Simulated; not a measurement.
A relaxation of the atoms of CdGeO3 (P1, 10 atoms in the cell) with the program.

Computed with revPBE, default PAW files made with PBE (plane waves).

The change in words: atoms moved at random; relax: default → atoms; relax.f_tol: default → 0.03 eV/Å. Reference geometry:
```yaml
crystal:
  lattice:
    - [2.59721, 1.49950, 5.08564]
    - [-2.59721, 1.49950, 5.08564]
    - [0.00000, -2.99899, 5.08564]
  atoms:
    - { symbol: Cd, position: [0.63257, 0.63257, 0.63257] }
    - { symbol: Cd, position: [0.36743, 0.36743, 0.36743] }
    - { symbol: Ge, position: [0.84046, 0.84046, 0.84046] }
    - { symbol: Ge, position: [0.15954, 0.15954, 0.15954] }
    - { symbol: O, position: [0.03495, 0.43968, 0.81225] }
    - { symbol: O, position: [0.96505, 0.56032, 0.18775] }
    - { symbol: O, position: [0.81225, 0.03495, 0.43968] }
    - { symbol: O, position: [0.18775, 0.96505, 0.56032] }
    - { symbol: O, position: [0.43968, 0.81225, 0.03495] }
    - { symbol: O, position: [0.56032, 0.18775, 0.96505] }
```

Reference input (self-consistent single point, DFT, revPBE, plane waves, default PAW files made with PBE): basis.ecutwfc = 30.9 Ry; kpoints.mp_grid.grid = 4 4 4; hamiltonian.xc = revpbe; hamiltonian.pseudopotentials = {kind: paw} (the program's default PAW files); scf.occupations.method = fixed. This run's input differs from it in these lines:

Input:
```diff
@@ -6,12 +6,12 @@
   atoms:
-    - { symbol: Cd, position: [0.63257000, 0.63257000, 0.63257000] }
-    - { symbol: Cd, position: [0.36743000, 0.36743000, 0.36743000] }
-    - { symbol: Ge, position: [0.84046300, 0.84046300, 0.84046300] }
-    - { symbol: Ge, position: [0.15953700, 0.15953700, 0.15953700] }
-    - { symbol: O, position: [0.03495000, 0.43968000, 0.81225000] }
-    - { symbol: O, position: [0.96505000, 0.56032000, 0.18775000] }
-    - { symbol: O, position: [0.81225000, 0.03495000, 0.43968000] }
-    - { symbol: O, position: [0.18775000, 0.96505000, 0.56032000] }
-    - { symbol: O, position: [0.43968000, 0.81225000, 0.03495000] }
-    - { symbol: O, position: [0.56032000, 0.18775000, 0.96505000] }
+    - { symbol: Cd, position: [0.63441600, 0.62388300, 0.63814000] }
+    - { symbol: Cd, position: [0.37609800, 0.35557400, 0.37454100] }
+    - { symbol: Ge, position: [0.85155300, 0.82617200, 0.85516900] }
+    - { symbol: Ge, position: [0.16232700, 0.16926600, 0.13750200] }
+    - { symbol: O, position: [0.03016200, 0.44848800, 0.80913200] }
+    - { symbol: O, position: [0.96120900, 0.55562700, 0.19725500] }
+    - { symbol: O, position: [0.80732400, 0.03885600, 0.43768500] }
+    - { symbol: O, position: [0.19206200, 0.98075900, 0.54903600] }
+    - { symbol: O, position: [0.42196700, 0.82140800, 0.03719400] }
+    - { symbol: O, position: [0.56288400, 0.17996600, 0.96434600] }
 basis:
@@ -25,2 +25,4 @@
   occupations: { method: fixed }
+relax:
+  f_tol: 0.03
 output:
```

The program printed (abridged):

```
   [... SCF lines of the steps left out ...]
relax step   1: F+E_penalty+E_count = -28529.72613154 eV  Δ(F+E_penalty+E_count) = +0.000e0 eV  max|allowed force component| = 2.125e0 eV/Å  Δτ_max = 0.0000 Å  (6 SCF iters, dr2 threshold 2.25e-5 eV, accepted)
relax step   2: F+E_penalty+E_count = -28529.94781015 eV  Δ(F+E_penalty+E_count) = -2.217e-1 eV  max|allowed force component| = 8.395e-1 eV/Å  Δτ_max = 0.0689 Å  (7 SCF iters, dr2 threshold 1.00e-4 eV, accepted)
relax step   3: F+E_penalty+E_count = -28530.06386424 eV  Δ(F+E_penalty+E_count) = -1.161e-1 eV  max|allowed force component| = 1.014e-1 eV/Å  Δτ_max = 0.0624 Å  (7 SCF iters, dr2 threshold 4.40e-5 eV, accepted)
relax step   4: F+E_penalty+E_count = -28530.06442682 eV  Δ(F+E_penalty+E_count) = -5.626e-4 eV  max|allowed force component| = 5.963e-2 eV/Å  Δτ_max = 0.0210 Å  (7 SCF iters, accepted)
relax step   5: F+E_penalty+E_count = -28530.06566434 eV  Δ(F+E_penalty+E_count) = -1.238e-3 eV  max|allowed force component| = 5.575e-3 eV/Å  Δτ_max = 0.0084 Å  (6 SCF iters, accepted)
Free energy (F): -28530.065664 eV
Internal energy: -28530.065664 eV  (E = F + TS)
E sigma→0 (E₀):  -28530.065664 eV
Fermi energy:    9.238218 eV
--- Forces (eV/Å), atoms counted from 1 ---
  atom   1  Cd     0.00024115     0.00029186    -0.00090101
  atom   2  Cd    -0.00003412    -0.00049634     0.00001885
  atom   3  Ge     0.00031110    -0.00009069    -0.00312346
  atom   4  Ge     0.00148502     0.00050173     0.00386476
  atom   5  O      0.00102880    -0.00018066     0.00450653
  atom   6  O     -0.00179256     0.00022161    -0.00469649
  atom   7  O      0.00026907     0.00057791     0.00557298
  atom   8  O     -0.00046378    -0.00066089    -0.00523520
  atom   9  O     -0.00130314    -0.00086024     0.00508828
  atom  10  O      0.00030103     0.00070552    -0.00511484
--- Stress (GPa, compression-positive) ---
   [... lines left out ...]
    - { symbol: O, position: [0.8119813708504751, 0.0352424659271075, 0.4391664609362033] }
    - { symbol: O, position: [0.18801838817953992, 0.9647415172856213, 0.5608254107094456] }
    - { symbol: O, position: [0.4391868984356272, 0.8119974455677568, 0.03521257580875481] }
    - { symbol: O, position: [0.5608271917216793, 0.18799561106124396, 0.9647795197919996] }
```

The run converged.  The full log also holds: “iter 5 did not close the SCF: its close was put off for the readings that it lacked (scf_convergence_deferred on its scf_iter line)”.

Summary of the result:
- Free energy E − TS (on the zero of these files) = -28530.0657 eV
- Top of the valence band (on the code's own zero) = 9.24 eV
- Gap on the k-point mesh = 1.49 eV
- Pressure = 2.25 GPa
- Largest force (vector length) = 0.006 eV/Å
- Relaxation steps = 5

The starting cell comes from a database of computed structures (which also holds hypothetical and non-ambient phases and stackings), without a prior relaxation at this level. For this run, on top of that: atoms moved at random. The program's pressure includes its estimate of the finite-basis (Pulay) stress. Without the estimate this run gives 1.68 GPa.

Cost on one core of a shared machine: roughly 40 s.
